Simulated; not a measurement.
## GaSb, response to strain

Base system: GaSb in the zinc blende structure (space group F-43m, No. 216; a = 6.049 Å). Axes: x, y, z lie along the cube axes.

Strains are applied to the cell and any free atomic positions relax; under biaxial strain the out-of-plane vector relaxes too.

The values are results of an electronic-structure code, LDA, PAW, cutoff 420 eV, no spin-orbit coupling, not measurements.

Candidates:
(a) biaxial strain −3.00 %, plane normal [001], relaxed out of plane
(b) biaxial strain +0.50 %, plane normal [001], relaxed out of plane
(c) biaxial strain −1.00 %, plane normal [001], relaxed out of plane

Notes on the quantities. energy relative to the base: free energy F.

Question: Order them by energy relative to the base, lowest first.

Answer: (b) biaxial strain +0.50 %, plane normal [001], relaxed out of plane (+0.4 meV/atom), (c) biaxial strain −1.00 %, plane normal [001], relaxed out of plane (+1.6 meV/atom), (a) biaxial strain −3.00 %, plane normal [001], relaxed out of plane (+15 meV/atom)

No phonon test of stability was made. The final runs are not spin-polarised.
